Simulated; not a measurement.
```xyz
1
Lattice="2.5715 0.0000 0.0000 0.0000 2.5715 0.0000 0.0000 0.0000 2.5715" Properties=species:S:1:pos:R:3 pbc="T T T"
Ir     0.0000     0.0000     0.0000
```

Level of theory: PBE, rigid bands (plane waves, PAW, scalar-relativistic). Condition of this run: functional PBE, cell relaxed with it. How the cell was made: cell and atoms relaxed with PBE.

Task: Predict the product ρ₀λ of resistivity and mean free path that follows from the Fermi surface's area.

Result: 2.8 ×10⁻¹⁶ Ω·m².

Task: And the Drude plasma energy and the root-mean-square Fermi velocity at 300 K?

Result: 12.7 eV; 8.3e5 m/s.

A metal at this level (no band gap); rigid bands, thermally averaged at 300 K, both spins. Spin-orbit coupling is left out, which matters with elements this heavy. τ is one relaxation time for all states; the product of resistivity and mean free path takes one path for all states instead.

Ir (Pm-3m) is not the form stable at room temperature and pressure; it is a metastable, high-pressure, high- or low-temperature or hypothetical form.
